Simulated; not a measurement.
**Mg2Ge: response to strain**

Base system: Mg2Ge in the anti-fluorite structure (space group Fm-3m, No. 225; a = 6.2865 Å). Axes: x, y, z lie along the cube axes.

Strains are applied to the cell and any free atomic positions relax; under biaxial strain the out-of-plane vector relaxes too.

Calculations: unnamed code, LDA, PAW, cutoff 420 eV, scalar-relativistic without spin-orbit coupling.

Notes on the quantities. energy relative to the base: free energy F.

| variant | band gap | energy relative to the base | volume per atom |
|---|---|---|---|
| base | 0.10 eV | 0 meV/atom | 20.70 Å³ |
| biaxial strain −2.50 %, plane normal [001], relaxed out of plane | zero | +11 meV/atom | 19.90 Å³ |
| biaxial strain −2.00 %, plane normal [001], relaxed out of plane | zero | +7.2 meV/atom | 20.06 Å³ |
| biaxial strain −1.50 %, plane normal [001], relaxed out of plane | zero | +4.0 meV/atom | 20.22 Å³ |
| biaxial strain −0.50 %, plane normal [001], relaxed out of plane | 0.07 eV | +0.4 meV/atom | 20.54 Å³ |
| biaxial strain +1.00 %, plane normal [001], relaxed out of plane | zero | +1.7 meV/atom | 21.03 Å³ |
| biaxial strain +1.50 %, plane normal [001], relaxed out of plane | zero | +3.8 meV/atom | 21.20 Å³ |
| biaxial strain +2.00 %, plane normal [001], relaxed out of plane | zero | +6.6 meV/atom | 21.37 Å³ |
| biaxial strain +2.50 %, plane normal [001], relaxed out of plane | zero | +10 meV/atom | 21.54 Å³ |
| biaxial strain +3.00 %, plane normal [001], relaxed out of plane | zero | +15 meV/atom | 21.71 Å³ |

Whether these cells are dynamically stable was not tested. All final runs are without spin polarisation. Gaps under 0.05 eV, about the width of the smearing, are given as zero. A zero or small gap of Mg2Ge can be the functional's error rather than a property of the material.
